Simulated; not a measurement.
Band offset of Si/AlP (110) on Si by the potential line-up, from a (110) superlattice of 11 layers of Si and 7 of AlP (Si in the diamond structure, AlP in zinc blende), in-plane lattice that of Si; the cell holds Si22Al7P7. Offsets are the edge of AlP less that of Si.

Levels used, each named beside its values: PBE (plane waves to 420 eV, PAW); HSE06 (plane waves to 420 eV, PAW). Geometries and values that name no level are of the first. No spin–orbit coupling; PBE gaps are too small against experiment. Its k-point mesh 6×5×1, Fermi–Dirac width 0.01 eV. HSE06 ran on meshes of its own (5×4×5); its edges and gaps are taken over the mesh and over extra points off it, mostly where PBE has its edges.

| quantity (eV) | Si | AlP |
|---|---|---|
| valence edge over the bulk's mean potential (HSE06) | 4.333 | 2.288 |
| conduction edge over the same (HSE06) | 5.494 | 4.527 |

In the superlattice the mean electrostatic potential energy in AlP lies +0.997 eV against that in Si (PBE).

### Question
Work out the offsets.

### Answer
Valence: 2.288 − (4.333) + (+0.997) = -1.05 eV. Conduction: 4.527 − (5.494) + (+0.997) = +0.03 eV.
